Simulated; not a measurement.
**Worked example: self-consistent single point of a (001) slab of HfO2 (cut from a parent of space group no. 137; 12 atoms in the cell) in the unnamed code**

Method of the run: PBE, PAW files (plane waves; the unnamed code).

Input:

Unnamed-code input:
```yaml
# HfO2
crystal:
  lattice:
    - [3.481878, 0.000000, 0.000000]
    - [0.000000, 3.481878, 0.000000]
    - [0.000000, 0.000000, 23.797700]
  atoms:
    - { symbol: Hf, position: [0.500000, 0.500000, 0.337007] }
    - { symbol: Hf, position: [0.000000, 0.000000, 0.445669] }
    - { symbol: Hf, position: [0.500000, 0.500000, 0.554331] }
    - { symbol: Hf, position: [0.000000, 0.000000, 0.662993] }
    - { symbol: O, position: [0.000000, 0.500000, 0.379864] }
    - { symbol: O, position: [0.000000, 0.500000, 0.488526] }
    - { symbol: O, position: [0.500000, 0.000000, 0.402808] }
    - { symbol: O, position: [0.500000, 0.000000, 0.294146] }
    - { symbol: O, position: [0.000000, 0.500000, 0.597192] }
    - { symbol: O, position: [0.000000, 0.500000, 0.705854] }
    - { symbol: O, position: [0.500000, 0.000000, 0.620136] }
    - { symbol: O, position: [0.500000, 0.000000, 0.511474] }
kpoints:
  mp_grid: { grid: [5, 5, 1] }
hamiltonian:
  xc: pbe
  pseudopotentials: { paw: { folder: ./paw }, kind: paw }
scf:
  occupations: { method: cold, width: 0.2 eV }
output:
  forces: true
  eigenvalues: true
  stress: true
```

Output (repeated stretches shortened):

```
WARN basis.ecutwfc = 420 eV, the default
WARN dft: RAYON_NUM_THREADS=1 ignored (pool sized by the plan → 1); use --threads N
Pseudopotentials: kind: paw
Pseudopotential: Hf, paw, valence charge 26
Pseudopotential: O, paw, valence charge 6
Crystal: 12 atoms, lattice volume = 288.511 Å³
Basis set: ecut = 420 eV, 5619 PW (Γ), exchange–correlation on 48×48×320 points (8 copies of the dense FFT grid, shifted against one another)
Bands: 92, of which v1, the nominal top of the filled ones, is band 76 counted from 1 (75 counted from 0)
Symmetry: 8 space group operations
Space group: Pmmn (ITA 59), of the structure as read, at distance tolerance 6.6e-5 Å
k-points: 9 of 25
Initial density: superposition of atomic densities (neutral atoms: chi_scale 0, normalization atom)
Initial wavefunctions: pseudopotential atomic-orbital guess
Eigensolver: davidson
Functional: x = pbe(κ = 0.804, μ = 0.2195149727645171), c = pbe(β = 0.06672455060314922)
SCF iter   1: F=—  HF=-67463.862848 eV  |F-HF|=—  |Δ(HF+E_count)|=         —  Δρ=1.43e-1  dr2=6.04e1  ethr=3.10e-3  ⟨swp⟩=5.7  Hψ=3189  notcnv=0
all-band conjugate gradients solve this SCF's bands
preconditioner: auto → Resta (q_TF=auto, 2.452 Å⁻¹)
SCF iter   2: F=—  HF=-67447.899422 eV  |F-HF|=—  |Δ(HF+E_count)|=    1.60e1  S|Δr|=    0.00e0  Δρ=5.54e-2  dr2=3.93e0  ethr=3.10e-3  ⟨swp⟩=4.0  Hψ=2214  notcnv=0  defer=76
SCF iter   3: F=—  HF=-67447.228369 eV  |F-HF|=—  |Δ(HF+E_count)|=   6.71e-1  S|Δr|=    0.00e0  Δρ=2.25e-2  dr2=1.03e0  ethr=2.59e-3  ⟨swp⟩=2.2  Hψ=1510  notcnv=0  defer=80
SCF iter   4: F=—  HF=-67447.208626 eV  |F-HF|=—  |Δ(HF+E_count)|=   1.97e-2  S|Δr|=    0.00e0  Δρ=1.47e-2  dr2=5.40e-1  ethr=6.79e-4  ⟨swp⟩=2.0  Hψ=1506  notcnv=0  defer=77
SCF iter   5: F=—  HF=-67447.137125 eV  |F-HF|=—  |Δ(HF+E_count)|=   7.15e-2  S|Δr|=    0.00e0  Δρ=2.31e-3  dr2=1.52e-2  ethr=3.55e-4  ⟨swp⟩=2.2  Hψ=1395  notcnv=0  defer=78
SCF iter   6: F=—  HF=-67447.136321 eV  |F-HF|=—  |Δ(HF+E_count)|=   8.04e-4  S|Δr|=    0.00e0  Δρ=9.96e-4  dr2=2.50e-3  ethr=9.98e-6  ⟨swp⟩=2.7  Hψ=1766  notcnv=0  defer=78
SCF iter   7: F=—  HF=-67447.137054 eV  |F-HF|=—  |Δ(HF+E_count)|=   7.33e-4  S|Δr|=    0.00e0  Δρ=3.22e-4  dr2=4.09e-4  ethr=1.64e-6  ⟨swp⟩=2.3  Hψ=1377  notcnv=0  defer=78
SCF iter   8: F=—  HF=-67447.137198 eV  |F-HF|=—  |Δ(HF+E_count)|=   1.44e-4  S|Δr|=    0.00e0  Δρ=1.73e-4  dr2=8.67e-5  ethr=2.69e-7  ⟨swp⟩=2.3  Hψ=1350  notcnv=0  defer=78
SCF iter   9: F=—  HF=-67447.136995 eV  |F-HF|=—  |Δ(HF+E_count)|=   2.03e-4  S|Δr|=    0.00e0  Δρ=9.85e-5  dr2=3.56e-5  ethr=5.70e-8  ⟨swp⟩=2.2  Hψ=1440  notcnv=0  defer=78
SCF iter  10: F=—  HF=-67447.136987 eV  |F-HF|=—  |Δ(HF+E_count)|=   8.31e-6  S|Δr|=    0.00e0  Δρ=1.85e-5  dr2=1.08e-6  ethr=2.34e-8  ⟨swp⟩=2.4  Hψ=1527  notcnv=0  defer=79
SCF iter  11: F=-67447.136987 eV  HF=-67447.136987 eV  |F-HF|=3.83e-9  |Δ(HF+E_count)|=   6.06e-8  S|Δr|=    0.00e0  Δρ=5.41e-6  dr2=8.04e-8  ethr=6.58e-11  ⟨swp⟩=15.4  Hψ=6310  notcnv=0
SCF 1 converged in 11 iterations: F = -67447.136987 eV  dr2 = 8.04e-8
SCF converged after 11 iterations
Stability not checked (fill_not_monotonic)
Free energy (F): -67447.136987 eV
Harris-Foulkes:  -67447.136987 eV  (|F-HF|=3.83e-9)
Internal energy: -67447.136987 eV  (E = F + TS)
E sigma→0 (E₀):  -67447.136987 eV
Fermi energy:    4.526739 eV
Step filling:    the computed levels leave a gap of 4.3329 eV = 21.7 smearing widths
--- Per-component energies (eV) ---
  E_band       = -1802.968159
  E_kinetic    = 2986.817719
  E_local      = -249079.967121  (includes V_loc(G=0)·N_el)
  E_nonlocal   = 676.713336
  E_hartree    = 122987.695528
  E_xc         = -1642.116141
  E_vxc        = -1754.505905  (∫ρ·V_xc dr)
  E_paw        = -32105.649147  (= ΣΔE_a)
  E_vpaw       = -607.397083  (= ΣTr[D̂ρ^β])
  E_aug_tail   = 0.006355  (compensation charges beyond the density's cutoff)
  E_ewald      = 88729.362484
  E_smearing   = 0.000000  (= −TS)
  E_closure    = -0.000000  (closes the sum)
  Σ components = -67447.136987   (vs F -67447.136987, Δ=0.00e0)
--- Forces (eV/Å), atoms counted from 1 ---
  atom   1  Hf     0.00000000     0.00000000    -0.74217802
  atom   2  Hf     0.00000000     0.00000000    -0.00262000
  atom   3  Hf     0.00000000     0.00000000     0.00262000
  atom   4  Hf     0.00000000     0.00000000     0.74217802
  atom   5  O      0.00000000     0.00000000    -0.86910360
  atom   6  O      0.00000000     0.00000000     0.18107545
  atom   7  O      0.00000000     0.00000000     0.18087292
  atom   8  O      0.00000000     0.00000000     0.12990262
  atom   9  O      0.00000000     0.00000000    -0.18087292
  atom  10  O      0.00000000     0.00000000    -0.12990262
  atom  11  O      0.00000000     0.00000000     0.86910360
  atom  12  O      0.00000000     0.00000000    -0.18107545
  max |Σ_I F_I| component: 5.55e-17 eV/Å
--- Stress (GPa, compression-positive) ---
       11.900522       0.000000       0.000000
        0.000000       2.224149       0.000000
        0.000000       0.000000       4.733963
  P = ⅓ Tr σ = 6.2862 GPa (62.862 kbar)
  The stress holds the Pulay correction. Without it, at fixed plane waves, as pw.x and ABINIT print it: P = 6.0586 GPa
--- Band table (eV; the first three rows and the last of 9) ---
  k-point 0: bands = ["-58.1811", "-58.1705", "-58.0474", "-58.0474", "-27.2970", "-27.1015", "-26.9045", "-26.8925", "-26.8920", "-26.8615", "-26.8360", "-26.8166", "-26.8140", "-26.7853", "-26.5367", "-26.5361", "-16.3825", "-15.7590", "-14.9918", [...]
  k-point 1: bands = ["-58.1773", "-58.1687", "-58.0449", "-58.0449", "-27.2596", "-27.1147", "-27.0219", "-26.9967", "-26.8756", "-26.8512", "-26.8391", "-26.8271", "-26.8148", "-26.7892", "-26.6589", "-26.6488", "-16.0329", "-15.5795", "-15.0304", [...]
  k-point 2: bands = ["-58.1700", "-58.1668", "-58.0408", "-58.0408", "-27.3130", "-27.2945", "-27.0663", "-27.0219", "-26.8803", "-26.8693", "-26.8389", "-26.8301", "-26.8161", "-26.8066", "-26.8058", "-26.7981", "-15.3598", "-15.3442", "-15.1824", [...]
  k-point 8: bands = ["-58.1618", "-58.1607", "-58.0338", "-58.0338", "-27.3204", "-27.3201", "-27.2059", "-27.1868", "-27.1016", "-27.0795", "-26.9502", "-26.9346", "-26.8505", "-26.8477", "-26.7959", "-26.7959", "-14.7638", "-14.7451", "-14.5402", [...]
```

The run converged in 11 iterations.

The starting cell comes from a database of computed structures (which also holds hypothetical and non-ambient phases and stackings), without a prior relaxation at this level. The slab is cut from that crystal, and its faces are unrelaxed. Its lattice was rescaled in the plane by a random factor within 2.5 % of one. Spin-orbit coupling is off. Spin polarisation is off, though cut faces can carry moments; a gap of a slab can lie between surface states. Another mesh or the band path of this cell gives a smaller gap, so this value is not converged in the mesh.
